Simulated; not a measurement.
Consider MgS in the rock salt structure (space group Fm-3m, No. 225; a = 5.230 Å). Axes: x, y, z lie along the cube axes.

Computed with PBE (PAW, no spin-orbit coupling), earlier PAW set.

Now apply this change: uniaxial strain ε_zz = +1.04 %, all other strain components held at zero; the atoms relax in the strained cell.

### Question
Predict the stress tensor and what it implies for the stiffness.

### Answer
Stress of the strained cell less that of the base (GPa, compression positive):
```
  -0.42    0.00    0.00
   0.00   -0.42    0.00
   0.00    0.00   -1.35
```

Then −Δσ_ii/ε with ε = 0.0104 gives relaxed-ion elastic constants: C33 ≈ 130 GPa, C13 ≈ 41 GPa and C23 ≈ 41 GPa.

Stability against distortions was not tested.
